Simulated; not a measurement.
```yaml
crystal:
  lattice:
    - [4.17207, 0.00000, 0.00000]
    - [0.00000, 4.17207, 0.00000]
    - [0.00000, 0.00000, 32.63100]
  atoms:
    - { symbol: Sr, position: [0.00000, 0.00000, 0.99947] }
    - { symbol: O, position: [0.50000, 0.50000, 0.00049] }
    - { symbol: Zr, position: [0.50000, 0.50000, 0.06499] }
    - { symbol: O, position: [0.50000, 0.00000, 0.06483] }
    - { symbol: O, position: [0.00000, 0.50000, 0.06483] }
    - { symbol: Sr, position: [0.00000, 0.00000, 0.12821] }
    - { symbol: O, position: [0.50000, 0.50000, 0.12853] }
    - { symbol: Zr, position: [0.50000, 0.50000, 0.19253] }
    - { symbol: O, position: [0.50000, 0.00000, 0.19249] }
    - { symbol: O, position: [0.00000, 0.50000, 0.19249] }
    - { symbol: Sr, position: [0.00000, 0.00000, 0.25640] }
    - { symbol: O, position: [0.50000, 0.50000, 0.25640] }
    - { symbol: Zr, position: [0.50000, 0.50000, 0.32028] }
    - { symbol: O, position: [0.50000, 0.00000, 0.32032] }
    - { symbol: O, position: [0.00000, 0.50000, 0.32032] }
    - { symbol: Sr, position: [0.00000, 0.00000, 0.38459] }
    - { symbol: O, position: [0.50000, 0.50000, 0.38427] }
    - { symbol: Zr, position: [0.50000, 0.50000, 0.44781] }
    - { symbol: O, position: [0.50000, 0.00000, 0.44798] }
    - { symbol: O, position: [0.00000, 0.50000, 0.44798] }
    - { symbol: Sr, position: [0.00000, 0.00000, 0.51333] }
    - { symbol: O, position: [0.50000, 0.50000, 0.51231] }
    - { symbol: Ta, position: [0.50000, 0.50000, 0.57356] }
    - { symbol: O, position: [0.50000, 0.00000, 0.56952] }
    - { symbol: O, position: [0.00000, 0.50000, 0.56952] }
    - { symbol: K, position: [0.00000, 0.00000, 0.63622] }
    - { symbol: O, position: [0.50000, 0.50000, 0.63288] }
    - { symbol: Ta, position: [0.50000, 0.50000, 0.69591] }
    - { symbol: O, position: [0.50000, 0.00000, 0.69492] }
    - { symbol: O, position: [0.00000, 0.50000, 0.69492] }
    - { symbol: K, position: [0.00000, 0.00000, 0.75640] }
    - { symbol: O, position: [0.50000, 0.50000, 0.75640] }
    - { symbol: Ta, position: [0.50000, 0.50000, 0.81689] }
    - { symbol: O, position: [0.50000, 0.00000, 0.81789] }
    - { symbol: O, position: [0.00000, 0.50000, 0.81789] }
    - { symbol: K, position: [0.00000, 0.00000, 0.87658] }
    - { symbol: O, position: [0.50000, 0.50000, 0.87992] }
    - { symbol: Ta, position: [0.50000, 0.50000, 0.93925] }
    - { symbol: O, position: [0.50000, 0.00000, 0.94329] }
    - { symbol: O, position: [0.00000, 0.50000, 0.94329] }
```

Computed with PBE (plane waves to 420 eV, PAW). Scalar-relativistic, without spin–orbit coupling; the runs are not spin-polarised. Its k-point mesh 9×9×1, Fermi–Dirac width 0.05 eV.

**Question.** This cell holds two materials in layers. Name them, and give its gap.

**Answer.** A (001) superlattice of 4 unit cells of SrZrO3 and 4 of KTaO3 (both in the cubic perovskite type), in-plane lattice that of SrZrO3; the first cation plane of KTaO3 is replaced by that of SrZrO3, so both interfaces are alike; the cell holds Sr5O24Zr4Ta4K3 (SrZrO3 held in this type, which need not be the stable form; untilted and non-polar, as the cell's symmetry holds it, where a distortion can lie lower).
The in-plane strain of bulk KTaO3 held on this lattice is +3.66 %, and the PBE gap of the superlattice by band count is none or nearly none, so that it is metallic at this level. The cell has an odd number of electrons: the Sr plane in place of a K plane brings one electron more than charge balance needs, so the metallic state comes from this doping by the interfaces and doesn't show that the two materials lack gaps. The band offsets is not given, since the middle of a layer isn't like its bulk (the averaged potential bends, or planes rumple or pair).
